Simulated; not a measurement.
Some atoms of an NVE trajectory of MoS2 (2H layers), cell Mo32S64, begun in the crystal structure [in the run: it stayed crystalline; mean temperature 498 K (target 520 K); density 4.99 g/cm³]; time step 2.0 fs, velocity Verlet. Computed with PBE + D3(BJ) (plane waves, PAW). On the run's last frame a denser k-mesh moved the forces by 0.021 eV/Å rms, the static pressure by -0.40 GPa and the free energy by -16 meV/atom, which is about how far such values are converged.

```tsv
atom	mass (u)	x y z (Å)	v (Å/fs)	F (eV/Å)
S56	32.060	6.41455 3.61768 1.32913	-0.008313 0.000677 0.003410	-0.9210 1.0055 -0.3444
Mo69	95.950	7.79357 6.29645 9.23112	-0.001139 -0.002841 -0.001716	0.5708 0.2207 -0.2896
Mo71	95.950	6.29215 9.05992 9.23969	-0.002719 -0.000473 -0.001650	-0.4733 -0.0511 -0.3785
S78	32.060	10.86060 4.28318 10.80404	0.001767 0.002797 -0.001078	0.6686 0.9982 -0.2125
```

**Question.** Give their positions one step later.

**Answer.** x' = x + vΔt + FΔt²/(2m), with 1 eV/(Å·u) = 0.0096485 Å/fs².
```csv
atom,x' y' z' (Å)
S56,6.39737 3.61964 1.33574
Mo69,7.79140 6.29081 9.22763
Mo71,6.28661 9.05897 9.23632
S78,10.86454 4.28937 10.80175
```
